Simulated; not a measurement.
A geometry from early in the relaxation of the (111) surface of diamond, 2x2 C vacancy (bottom of the slab: 4 H on 4 bottom sites).

```yaml
crystal:
  lattice:
    - [5.05093, 0.00000, 0.00000]
    - [-2.52547, 4.37424, 0.00000]
    - [0.00000, 0.00000, 24.00000]
  atoms:
    - { symbol: C, position: [0.00000, 0.00000, 0.38392] }
    - { symbol: C, position: [0.50000, 0.00000, 0.38392] }
    - { symbol: C, position: [0.00000, 0.50000, 0.38392] }
    - { symbol: C, position: [0.50000, 0.50000, 0.38392] }
    - { symbol: C, position: [0.16667, 0.33333, 0.40540] }
    - { symbol: C, position: [0.66667, 0.33333, 0.40540] }
    - { symbol: C, position: [0.16667, 0.83333, 0.40540] }
    - { symbol: C, position: [0.66667, 0.83333, 0.40540] }
    - { symbol: C, position: [0.16667, 0.33333, 0.46984] }
    - { symbol: C, position: [0.66667, 0.33333, 0.46984] }
    - { symbol: C, position: [0.16667, 0.83333, 0.46984] }
    - { symbol: C, position: [0.66667, 0.83333, 0.46984] }
    - { symbol: C, position: [0.33333, 0.16667, 0.49132] }
    - { symbol: C, position: [0.83333, 0.16667, 0.49132] }
    - { symbol: C, position: [0.33333, 0.66667, 0.49132] }
    - { symbol: C, position: [0.83333, 0.66667, 0.49132] }
    - { symbol: C, position: [0.33333, 0.16667, 0.55576] }
    - { symbol: C, position: [0.83333, 0.16667, 0.55576] }
    - { symbol: C, position: [0.33333, 0.66667, 0.55576] }
    - { symbol: C, position: [0.83333, 0.66667, 0.55576] }
    - { symbol: C, position: [0.00000, 0.00000, 0.57724] }
    - { symbol: C, position: [0.50000, 0.00000, 0.57724] }
    - { symbol: C, position: [0.00000, 0.50000, 0.57724] }
    - { symbol: C, position: [0.50000, 0.50000, 0.57724] }
    - { symbol: C, position: [0.00000, 0.00000, 0.64168] }
    - { symbol: C, position: [0.50000, 0.00000, 0.64168] }
    - { symbol: C, position: [0.00000, 0.50000, 0.64168] }
    - { symbol: C, position: [0.50000, 0.50000, 0.64168] }
    - { symbol: C, position: [0.66667, 0.33333, 0.66316] }
    - { symbol: C, position: [0.16667, 0.83333, 0.66316] }
    - { symbol: C, position: [0.66667, 0.83333, 0.66316] }
    - { symbol: H, position: [0.00000, 0.00000, 0.33684] }
    - { symbol: H, position: [0.50000, 0.00000, 0.33684] }
    - { symbol: H, position: [0.00000, 0.50000, 0.33684] }
    - { symbol: H, position: [0.50000, 0.50000, 0.33684] }
```

Model: 35-atom slab, 7.8 Å thick at the start with caps and adatoms (thin: gaps and levels are the slab's own), 6x6x1 mesh, Fermi-Dirac 0.025 eV, dipole correction, one frame; symmetry of the start imposed; no spin (in PBE a spin-polarised start ends no clearly lower), no spin-orbit, no U.

### Question
Which of the free atoms feel forces over three tenths of the largest in PBE run with an electronic-structure code, and what are they? Held atoms (counted from 1): 1, 2, 3, 4, 5, 6, 7, 8.

### Answer


| atom | Fx (eV/Å) | Fy | Fz |
|---|---|---|---|
| C25 | 0.00 | -3.68 | 2.31 |
| C27 | -3.19 | 1.84 | 2.31 |
| C28 | 3.19 | 1.84 | 2.31 |
| C26 | 0.00 | 0.00 | 4.12 |
| C29 | 0.00 | -0.34 | -3.90 |
| C30 | 0.30 | 0.17 | -3.90 |
| C31 | -0.30 | 0.17 | -3.90 |
